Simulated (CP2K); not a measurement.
Input and output of a self-consistent single point for a (110) slab of Sb (cut from a parent of space group no. 229; 2 atoms in the cell) (CP2K).

Computed with LDA (Pade form), GPW, DZVP-MOLOPT-SR-GTH basis, GTH-PADE potentials (GTH_POTENTIALS) (CP2K).

The change in words: vacuum of 8 angstrom (first run: 14 Å); SURFACE_DIPOLE_CORRECTION: default → T. Reference geometry:
```
Sb
1.0
    3.22505     0.00000     0.00000
   -4.30007     3.04061     0.00000
    0.00000     0.00000    16.63330
Sb
2
Direct
  0.00000   0.25000   0.42084
  0.00000   0.75000   0.57916
```

Reference input (self-consistent single point, DFT LDA (Pade form), GPW, DZVP-MOLOPT-SR-GTH basis, GTH-PADE potentials (GTH_POTENTIALS)): CUTOFF = 400 Ry; REL_CUTOFF = 40 Ry; SMEAR/METHOD = GAUSSIAN; SIGMA = 0.1 eV; KPOINTS/SCHEME = MONKHORST-PACK 8 8 1; GAMMA_CENTERED = T; XC_FUNCTIONAL = PADE; Sb/BASIS_SET = DZVP-MOLOPT-SR-GTH-q5; Sb/POTENTIAL = GTH-PADE-q5; METHOD = GPW; EPS_DEFAULT = 1e-11; NGRIDS = 4. This run's input differs from it in these lines:

```diff
@@ -11,2 +11,4 @@
     POTENTIAL_FILE_NAME GTH_POTENTIALS
+    SURFACE_DIPOLE_CORRECTION T
+    SURF_DIP_DIR Z
     &QS
@@ -66,3 +68,3 @@
       B -4.30006600 3.04060600 0.00000000
-      C 0.00000000 0.00000000 16.63329500
+      C 0.00000000 0.00000000 10.63328300
       PERIODIC XYZ
@@ -70,4 +72,4 @@
     &COORD
-      Sb      -1.07501650     0.76015150     7.00000577
-      Sb      -3.22504950     2.28045450     9.63328923
+      Sb       2.15003250     0.76015150     3.99999650
+      Sb      -3.22504950     2.28045450     6.63328650
     &END COORD
```

The program printed (abridged):

```
 SCF WAVEFUNCTION OPTIMIZATION

  Step     Update method      Time    Convergence         Total energy    Change
     1 NoMix/Diag. 0.30E+00      -     2.02691305       -11.2276957411 -1.12E+01
     2 Broy./Diag. 0.30E+00      -     0.00195916       -11.2864436775 -5.87E-02

 *******************************************************************************
 *   ___                                                                       *
 *  /   \                                                                      *
 * [ABORT]                                                                     *
   *  \___/       Dipole correction needs more vacuum space above the surface    *
 *    |                                                                        *
 *  O/|                                                                        *
 * /| |                                                                        *
 * / \                                                    surface_dipole.F:207 *
 *******************************************************************************

 ===== Routine Calling Stack =====

            9 calc_dipsurf_potential
            8 qs_ks_build_kohn_sham_matrix
            7 rebuild_ks_matrix
            6 qs_ks_update_qs_env
            5 scf_env_do_scf_inner_loop
            4 scf_env_do_scf
            3 qs_energies
            2 qs_forces
            1 CP2K
Abort(1) on node 0 (rank 0 in comm 0): application called MPI_Abort(MPI_COMM_WORLD, 1) - process 0
```

The program stopped with an error at about iteration 2: its surface dipole correction needs more vacuum above the surface than this cell has.

The starting cell comes from a database of computed structures (which also holds hypothetical and non-ambient phases and stackings), without a prior relaxation at this level. The slab is cut from that crystal, and its faces are unrelaxed. Its lattice was rescaled by up to half a per cent. Values carry the incompleteness of an atom-centred basis.
